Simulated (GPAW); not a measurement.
# How a calculation on BaF2 (Fm-3m, 3 atoms in the cell) responds to its settings

```yaml
crystal:
  lattice:
    - [0.00000, 3.09294, 3.09294]
    - [3.09294, 0.00000, 3.09294]
    - [3.09294, 3.09294, 0.00000]
  atoms:
    - { symbol: Ba, position: [0.00000, 0.00000, 0.00000] }
    - { symbol: F, position: [0.25000, 0.25000, 0.25000] }
    - { symbol: F, position: [0.75000, 0.75000, 0.75000] }
```

Base run A: PBE, GPAW PAW datasets PBE (gpaw-data 1.0.1) in GPAW 25.7.0, self-consistent single point.

Its settings: mode = pw; ecut = 900 eV; xc = PBE; kpts = 9 9 9; mesh shift (steps) = 0 0 0; occupations.name = fermi-dirac; occupations.width = 0.05 eV; nbands = -8; convergence.bands = -6; symmetry.symmorphic = false; symmetry.tolerance = 0.0005; maxiter = 120.

The starting cell comes from a database of computed structures (which also holds hypothetical and non-ambient phases and stackings), without a prior relaxation at this level. Its lattice was rescaled by a random factor within 2.5 % of one.

ΔF is the free energy per atom less that of run A. 

Run A gave: gap on the mesh (eV) 6.810; iterations 14.

Runs:
- B: mixer.beta, mixer.weight = 0.05, 1
- C: mixer.beta, mixer.weight = 0.05, 10
- D: mixer.beta, mixer.weight = 0.05, 20
- E: mixer.beta, mixer.weight = 0.05, 100
- F: mixer.beta, mixer.weight = 0.05, 200

Question: Which runs reach the base run's state, and which is quickest in iterations?

Answer: Runs B, C, D, E, F reached the same state as A (within 1 meV/atom). The fewest iterations to that state were 14 (A, C, D, E, F); the most were 18.

| run | ΔF (meV/atom) | gap on the mesh (eV) | iterations |
|---|---|---|---|
| A | 0.00 | 6.810 | 14 |
| B | 0.00 | 6.812 | 18 |
| C | 0.00 | 6.810 | 14 |
| D | 0.00 | 6.810 | 14 |
| E | 0.00 | 6.810 | 14 |
| F | 0.00 | 6.810 | 14 |
